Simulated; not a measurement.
SrHfO3, carrier doping

Take SrHfO3 in the cubic perovskite structure (space group Pm-3m, No. 221) as the base.

```
SrHfO3
1.0
    4.10580     0.00000     0.00000
    0.00000     4.10580     0.00000
    0.00000     0.00000     4.10580
Sr Hf O
1 1 3
Direct
  0.50000   0.50000   0.50000
  0.00000   0.00000   0.00000
  0.00000   0.50000   0.00000
  0.50000   0.00000   0.00000
  0.00000   0.00000   0.50000
```

Carriers are added at fixed cell with a uniform background; the Fermi–Dirac width is that of 300 K.

Computed with PBEsol (PAW, spin-orbit coupling left out).

Notes on the quantities. Fermi level from band edge: Fermi level relative to the doped band's edge (positive inside the band; to 0.05 eV).

| electron density (10^21 cm⁻³) | Fermi level from band edge (eV) |
|---|---|
| 3 | 0.50 |
| 5 | ? |
| 7 | 0.85 |
| 20 | 1.35 |

Task: Fit E_F = C n^s, fitted as a line in log–log form (a parabolic band gives s = 2/3) to the rows shown and predict the withheld row.

Result: Least squares on the printed values gives C = 0.29 eV, s = 0.52 (largest residual 0.05 eV); this predicts 0.67 eV, and the run gives 0.75 eV, 0.08 higher.

Charged cell with a jellium background: band edges are those of the host's band count, energies are not comparable with the neutral cell, and many-body gap narrowing is missing. Stability against distortions was not tested. Many cubic perovskites are stable only at high temperature; tilts and polar distortions were not tested.
